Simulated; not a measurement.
```xyz
48
Lattice="9.4781 0.0000 0.0000 -4.7390 8.2083 0.0000 0.0000 0.0000 27.2400" Properties=species:S:1:pos:R:3 pbc="T T T"
S      1.5854     0.9096     8.9840
S      0.0039     3.6517     8.9879
S     -1.5785     6.3790     8.9879
S      4.7401     0.9121     8.9914
S      3.1589     3.6471     8.9914
S      1.5746     6.3857     8.9879
S      7.8976     0.9182     8.9840
S      6.3181     3.6490     8.9914
S      4.7341     6.3805     8.9840
W      0.0061     1.8251    10.5574
W     -1.5776     4.5569    10.5673
W     -3.1616     7.2904    10.5574
W      3.1612     1.8226    10.5671
W      1.5815     4.5635    10.5673
W     -0.0038     7.2961    10.5673
W      6.3191     1.8264    10.5671
W      4.7368     4.5593    10.5671
W      3.1554     7.3010    10.5574
S      1.5807     0.9015    12.1278
S      0.0075     3.6447    12.1397
S     -1.5864     6.3794    12.1397
S      4.7411     0.9110    12.1449
S      3.1574     3.6469    12.1449
S      1.5789     6.3924    12.1397
S      7.9070     0.9182    12.1278
S      6.3186     3.6504    12.1449
S      4.7294     6.3886    12.1278
S      5.4227     6.2566    15.3373
S      7.4461     0.3838    15.3373
S     -1.3568     3.9110    15.3266
S     -0.6736     7.4278    15.3266
S      1.3484     1.5679    15.3373
S      2.0304     5.0777    15.3266
S      4.7390     2.7361    15.3187
Hf    -2.0295     5.8632    16.7993
Hf     0.0000     0.0000    16.8037
Hf     0.6761     3.5190    16.7993
Hf     1.3534     7.0343    16.7993
Hf     3.3846     1.1744    16.7934
Hf     4.0638     4.6899    16.7934
Hf     6.7687     2.3440    16.7934
S      6.0930     4.2957    18.2678
S      3.3848     6.6406    18.2700
S     -0.6806     1.9566    18.2700
S      0.0000     5.4722    18.2721
S     -2.7043     7.8193    18.2700
S      2.7114     3.1288    18.2678
S      5.4128     0.7837    18.2678
```

Computed with PBE+D3(BJ) (plane waves to 420 eV, PAW). Spin–orbit coupling is left out; with elements this heavy it can move edges by tenths of an eV. Its k-point mesh 4×4×1, Fermi–Dirac width 0.01 eV. A dipole correction is on.

### Question
Name the layers and their stacking, and give its binding, gap and band alignment.

### Answer
HfS2 (√7×√7) on WS2 (3×3), twisted by 139.1° (WS2 trigonal-prismatic (1H); HfS2 octahedral (1T); layers strained to one cell).
The step of the vacuum level across the stack (top less bottom) is +0.09 eV and the in-plane strain of HfS2 against the same sheet relaxed alone is -1.0 %. The interaction energy of the frozen layers is -23.7 meV/Å² and the interaction energy without the D3 term at this geometry is +4.6 meV/Å². The PBE gap over the mesh and listed points off it comes out as 0.59 eV. The valence and conduction edges under the vacuum level of the lower face is 5.69 and 5.10 eV and the valence and conduction offsets, upper less lower, from the shift of the potential inside the sheets is -0.49 and -1.32 eV. The pair of offsets from the separate layers' vacuum levels is -0.56 and -1.39 eV and the alignment comes out as type II (staggered).
